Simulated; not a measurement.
Start from CaO in the rock salt structure (space group Fm-3m, No. 225).

```yaml
crystal:
  lattice:
    - [0.00000, 2.41540, 2.41540]
    - [2.41540, 0.00000, 2.41540]
    - [2.41540, 2.41540, 0.00000]
  atoms:
    - { symbol: Ca, position: [0.00000, 0.00000, 0.00000] }
    - { symbol: O, position: [0.50000, 0.50000, 0.50000] }
```

Cartesian axes are those of the cell as printed.

Computed with PBE, PAW, 420 eV (no SOC).

Now apply this change: tensor shear ε_xy = +0.57 % (engineering shear γ = 0.0114), atoms relaxed at fixed cell.

Task: Predict the stress tensor and what it implies for the stiffness.

Result: Stress of the strained cell less that of the base (GPa, compression positive):
```
   0.00   -0.86    0.00
  -0.86    0.00    0.00
   0.00    0.00   -0.01
```

Then −Δσ/γ with γ = 2ε = 0.0114 gives relaxed-ion elastic constants: C66 ≈ 76 GPa.

Stability against distortions was not tested.
